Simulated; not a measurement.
Bare MgO wire along [100], square section, 32 atoms a period

Levels: PBE (plane waves to 420 eV, PAW); r2SCAN (plane waves to 500 eV, PAW); HSE06. Unmarked values and the geometry are of the first. Mesh 1×1×8. No spin polarisation. Periodic along z alone, with about 11 Å of vacuum beside it. An idealised model, cut from the bulk lattice. Symmetry and one short period hold its shape; lower forms weren't sought. HSE06 ran on a 1×1×5 mesh and at PBE's edge points. Buckling under compression is shut out by symmetry and the short period.

| Item | Result |
|---|---|
| period along the axis (32 atoms) | 4.052 Å |
| largest distance between nuclei across the axis | 8.94 Å |
| energy over the bulk MgO | +261 meV/atom |
| PBE gap | 3.48 eV, direct at Γ |
| electron mass along the axis (PBE) | 0.56 mₑ |
| hole mass along the axis (PBE) | 1.6 mₑ |
| valence and conduction edges under the vacuum level (PBE) | 5.32 and 1.84 eV |
| r2SCAN gap at this geometry | 4.12 eV |
| HSE06 gap at this geometry | 4.83 eV |
| axial stiffness dF/dε | 276 nN |

```xyz
32
Lattice="17.5000 0.0000 0.0000 0.0000 17.5000 0.0000 0.0000 0.0000 4.0518" Properties=species:S:1:pos:R:3 pbc="T T T"
Mg     5.6593     5.6593     0.0000
O      5.5897     5.5897     2.0259
O      5.5191     7.7082     0.0000
Mg     5.5622     7.6908     2.0259
Mg     5.5622     9.8092     0.0000
O      5.5191     9.7918     2.0259
O      5.5897    11.9103     0.0000
Mg     5.6593    11.8407     2.0259
O      7.7082     5.5191     0.0000
Mg     7.6908     5.5622     2.0259
Mg     7.6933     7.6933     0.0000
O      7.6943     7.6943     2.0259
O      7.6943     9.8057     0.0000
Mg     7.6933     9.8067     2.0259
Mg     7.6908    11.9378     0.0000
O      7.7082    11.9809     2.0259
Mg     9.8092     5.5622     0.0000
O      9.7918     5.5191     2.0259
O      9.8057     7.6943     0.0000
Mg     9.8067     7.6933     2.0259
Mg     9.8067     9.8067     0.0000
O      9.8057     9.8057     2.0259
O      9.7918    11.9809     0.0000
Mg     9.8092    11.9378     2.0259
O     11.9103     5.5897     0.0000
Mg    11.8407     5.6593     2.0259
Mg    11.9378     7.6908     0.0000
O     11.9809     7.7082     2.0259
O     11.9809     9.7918     0.0000
Mg    11.9378     9.8092     2.0259
Mg    11.8407    11.8407     0.0000
O     11.9103    11.9103     2.0259
```
